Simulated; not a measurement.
(BaO)6/(KF)6 rock salt (001) superlattice on KF, space group P4/nmm.

```xyz
24
Lattice="3.8325 0.0000 0.0000 0.0000 3.8325 0.0000 0.0000 0.0000 33.4467" Properties=species:S:1:pos:R:3 pbc="T T T"
Ba     0.0000     0.0000     0.0600
O      1.9163     1.9163     0.1429
Ba     1.9163     1.9163     2.8775
O      0.0000     0.0000     2.8155
Ba     0.0000     0.0000     5.7481
O      1.9163     1.9163     5.7918
Ba     1.9163     1.9163     8.5913
O      0.0000     0.0000     8.5475
Ba     0.0000     0.0000    11.4618
O      1.9163     1.9163    11.5238
Ba     1.9163     1.9163    14.2794
O      0.0000     0.0000    14.1965
K      0.0000     0.0000    17.1114
F      1.9163     1.9163    17.1215
K      1.9163     1.9163    19.8356
F      0.0000     0.0000    19.8344
K      0.0000     0.0000    22.5397
F      1.9163     1.9163    22.5401
K      1.9163     1.9163    25.2463
F      0.0000     0.0000    25.2459
K      0.0000     0.0000    27.9504
F      1.9163     1.9163    27.9516
K      1.9163     1.9163    30.6746
F      0.0000     0.0000    30.6645
```

The numbers are results of PBE (plane waves to 420 eV, PAW), not measurements. Spin–orbit coupling is left out; PBE gaps are too small against experiment. Its k-point mesh 6×6×1, Fermi–Dirac width 0.01 eV.

Task: List the levels next to the gap at Γ of this cell's own (folded) zone, from the top of the valence band (the table ends after a fixed count of bands, which can cut a degenerate set).

Result: 
```json
[
 {"band": "v4", "E − E_v (eV)": "-0.319"},
 {"band": "v3", "E − E_v (eV)": "-0.319"},
 {"band": "v2", "E − E_v (eV)": "-0.288"},
 {"band": "v1", "E − E_v (eV)": "-0.288"},
 {"band": "c1", "E − E_v (eV)": "2.111"},
 {"band": "c2", "E − E_v (eV)": "2.335"},
 {"band": "c3", "E − E_v (eV)": "2.373"},
 {"band": "c4", "E − E_v (eV)": "2.664"}
]
```
